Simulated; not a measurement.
Take ZrO$_{2}$ (space group Pca2_1, No. 29; a = 5.287 Å, b = 5.073 Å, c = 5.098 Å) as the base.

Calculations: r2SCAN, scalar-relativistic without spin-orbit coupling.

For the base:

```
Property                                              Result
-----------------------------  -----------------------------
Shortest interatomic distance                        2.038 Å
Gap character                  indirect, Γ → (0.2, 0.4, 0.4)
```

Now apply this change: a hydrostatic pressure of 30 GPa.

Q: What does the calculation give for the shortest interatomic distance after the change?

A: The shortest interatomic distance falls by 0.048 Å (2.038 Å → 1.990 Å).

Q: What happens to the gap character?

A: The gap character becomes direct at Y (base: indirect, Γ → (0.2, 0.4, 0.4)).

Load acts through the strain it causes; cell and atoms are relaxed under it. Whether these cells are dynamically stable was not tested. Competing high-pressure phases were not computed. Along this pressure series the structure jumps between pressure 15 GPa and pressure 30 GPa; at 30 GPa the relaxed cell is no longer polar Pca2_1 but centrosymmetric Pbcm (No. 57), so both answers include this change of structure. Band edges were sought on a Γ-centred 5×5×5 mesh and along symmetry lines, so the base's conduction-band minimum at (0.2, 0.4, 0.4) is located only to within the mesh spacing. This is not the structure that ZrO2 has at room temperature and ambient pressure.
